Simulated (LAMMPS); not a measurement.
Melts of Cu (fcc) with 90 % of Cu sites Ni cooled to 300 K at several rates.

Method: classical MD, pair style eam, the elements' _smf7.eam files (smf7) (LAMMPS).

```tsv
cooling rate (K/s)	state	density	coordination number of Cu by Ni	rough cost
1e+12	crystallised	8.73 g/cm³ (one sample)	10.5 (counted to 3.06 Å)	70 core-minutes
1e+13	crystallised	8.56 g/cm³ (one sample)	10.7 (counted to 3.18 Å)	11 core-minutes
1e+14	partly crystallised	8.49 g/cm³ (one sample)	11.7 (counted to 3.30 Å)	4 core-minutes
```

Costs are rough and include melting and analysis.

Caution: the cell keeps the atom count and shape of the starting crystal, which eases freezing.
